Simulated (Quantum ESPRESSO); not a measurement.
Checking a run of Quantum ESPRESSO on a (101) slab of NaCl (cut from a parent of space group no. 225; 16 atoms in the cell). The aim is a self-consistent single point with DFT, PBE, plane waves, GBRV 1.5 ultrasoft (PBE) pseudopotentials.

Cell that was meant: a = 5.6921 Å, b = 8.0498 Å, c = 17.9271 Å, α = 90.00°, β = 90.00°, γ = 90.00°.

Part of the input:

```fortran
Na    22.9898  na_pbe_v1.5.uspp.F.UPF
Cl    35.4500  cl_pbe_v1.4.uspp.F.UPF
ATOMIC_POSITIONS crystal
Na    0.0000000000    0.6200000000    0.4400000000
Na    0.5000000000    0.3800000000    0.3300000000
Na    0.0000000000    0.1200000000    0.4400000000
Na    0.5000000000    0.8800000000    0.3300000000
Na    0.0000000000    0.1200000000    0.6700000000
Na    0.5000000000    0.8800000000    0.5600000000
Na    0.0000000000    0.6200000000    0.6700000000
Na    0.5000000000    0.3800000000    0.5600000000
Cl    0.0000000000    0.8800000000    0.3300000000
Cl    0.5000000000    0.1200000000    0.4400000000
Cl    0.0000000000    0.3800000000    0.3300000000
Cl    0.5000000000    0.6200000000    0.4400000000
Cl    0.0000000000    0.3800000000    0.5600000000
Cl    0.5000000000    0.6200000000    0.6700000000
Cl    0.0000000000    0.8800000000    0.5600000000
Cl    0.5000000000    0.1200000000    0.6700000000
K_POINTS automatic
4 3 1  0 0 0
CELL_PARAMETERS angstrom
```

Output, abridged:

```
     Found identity + (  0.0000  0.5000  0.0000) symmetry
     This is a supercell, fractional translations are disabled
   [... lines left out ...]
        k(    4) = (   0.2500000   0.2357023   0.0000000), wk =   0.6666667
        k(    5) = (  -0.5000000   0.0000000   0.0000000), wk =   0.1666667
        k(    6) = (  -0.5000000   0.2357023   0.0000000), wk =   0.3333333

     Dense  grid:   264701 G-vectors     FFT dimensions: (  50,  72, 160)

     Smooth grid:   189491 G-vectors     FFT dimensions: (  45,  64, 144)

     Initial potential from superposition of free atoms

     starting charge     127.9496, renormalised to     128.0000

     negative rho (up, down):  1.202E-01 0.000E+00
     Self-consistent Calculation

     iteration #  1     ecut=    40.00 Ry     beta= 0.40

---- Real-time Memory Report at c_bands before calling an iterative solver
           919 MiB given to the printing process from OS
           401 MiB allocation reported by mallinfo(arena+hblkhd)
------------------

     Threshold (ethr) on eigenvalues was too large:
     Diagonalizing with lowered threshold

---- Real-time Memory Report at c_bands before calling an iterative solver
          1212 MiB given to the printing process from OS
   [... lines left out ...]
           536 MiB allocation reported by mallinfo(arena+hblkhd)
------------------

     negative rho (up, down):  1.157E-01 0.000E+00

     total energy              =   -1031.08474030 Ry
     estimated scf accuracy    <          1.9E-09 Ry

     iteration # 12     ecut=    40.00 Ry     beta= 0.40

---- Real-time Memory Report at c_bands before calling an iterative solver
          1292 MiB given to the printing process from OS
           536 MiB allocation reported by mallinfo(arena+hblkhd)
------------------

     negative rho (up, down):  1.157E-01 0.000E+00
     End of self-consistent calculation

     the Fermi energy is    -0.9946 ev

!    total energy              =   -1031.08474033 Ry
     estimated scf accuracy    <          1.6E-10 Ry
     smearing contrib. (-TS)   =       0.00000000 Ry
     internal energy E=F+TS    =   -1031.08474033 Ry

     convergence has been achieved in  12 iterations

     negative rho (up, down):  1.157E-01 0.000E+00

     Forces acting on atoms (cartesian axes, Ry/au):

     atom    1 type  1   force =     0.00000000    0.00345501   -0.00239763
     atom    2 type  1   force =     0.00000000   -0.00240428    0.01277802
     atom    3 type  1   force =     0.00000000    0.00345507   -0.00239759
     atom    4 type  1   force =     0.00000000   -0.00240420    0.01277799
   [... lines left out ...]
     Total force =     0.030406     Total SCF correction =     0.000043
   [... lines left out ...]

     negative rho (up, down):  1.157E-01 0.000E+00
          total   stress  (Ry/bohr**3)                   (kbar)     P=       -4.51
  -0.00008256   0.00000000   0.00000000          -12.15        0.00        0.00
   0.00000000   0.00002365   0.00001115            0.00        3.48        1.64
   0.00000000   0.00001115  -0.00003300            0.00        1.64       -4.85

   JOB DONE.
```

Is anything amiss in this input, and did it matter?

The run is not sound. The fault is that the positions are typed to only 2 decimals. The rounding shifts the atoms and lowers the symmetry of the slab from Pmmn to P2_1/m, so the forces and stress belong to a slightly distorted structure; the number of k-points stays at 6. To fix it, type the positions with all their digits. The run converged in 12 iterations without an error; against the sound input the free energy hardly moves (within 1 meV/atom), the largest force goes from 0.309 to 0.334 eV/Å, forces along b that vanish in the sound slab reach 0.11 eV/Å, and the gap on the mesh hardly changes (4.043 to 4.037 eV).

The sound input it was made from differs as follows (other fixes are possible):
```diff
-Na    0.0000000000    0.6200000000    0.4400000000
-Na    0.5000000000    0.3800000000    0.3300000000
-Na    0.0000000000    0.1200000000    0.4400000000
-Na    0.5000000000    0.8800000000    0.3300000000
-Na    0.0000000000    0.1200000000    0.6700000000
-Na    0.5000000000    0.8800000000    0.5600000000
-Na    0.0000000000    0.6200000000    0.6700000000
-Na    0.5000000000    0.3800000000    0.5600000000
-Cl    0.0000000000    0.8800000000    0.3300000000
-Cl    0.5000000000    0.1200000000    0.4400000000
-Cl    0.0000000000    0.3800000000    0.3300000000
-Cl    0.5000000000    0.6200000000    0.4400000000
-Cl    0.0000000000    0.3800000000    0.5600000000
-Cl    0.5000000000    0.6200000000    0.6700000000
-Cl    0.0000000000    0.8800000000    0.5600000000
-Cl    0.5000000000    0.1200000000    0.6700000000
+Na    0.0000000000    0.6250000000    0.4448960000
+Na    0.5000000000    0.3750000000    0.3346890000
+Na    0.0000000000    0.1250000000    0.4448960000
+Na    0.5000000000    0.8750000000    0.3346890000
+Na    0.0000000000    0.1250000000    0.6653110000
+Na    0.5000000000    0.8750000000    0.5551040000
+Na    0.0000000000    0.6250000000    0.6653110000
+Na    0.5000000000    0.3750000000    0.5551040000
+Cl    0.0000000000    0.8750000000    0.3346890000
+Cl    0.5000000000    0.1250000000    0.4448960000
+Cl    0.0000000000    0.3750000000    0.3346890000
+Cl    0.5000000000    0.6250000000    0.4448960000
+Cl    0.0000000000    0.3750000000    0.5551040000
+Cl    0.5000000000    0.6250000000    0.6653110000
+Cl    0.0000000000    0.8750000000    0.5551040000
+Cl    0.5000000000    0.1250000000    0.6653110000
```

With that input, the run converged in 11 iterations: free energy E − TS -14028.6332 eV; top of the valence band (on the code's own zero) -2.63 eV; gap on the k-point mesh 4.04 eV; pressure averaged over the cell with its vacuum -0.27 GPa; largest force (vector length) 0.309 eV/Å (DFT, PBE, plane waves, GBRV 1.5 ultrasoft (PBE) pseudopotentials).

On the sound input: the starting cell comes from a database of computed structures (which also holds hypothetical and non-ambient phases and stackings), without a prior relaxation at this level. The slab is cut from that crystal, and its faces are unrelaxed. Its lattice was rescaled in the plane by a random factor within 2.5 % of one. Spin polarisation is off, though cut faces can carry moments; a gap of a slab can lie between surface states.
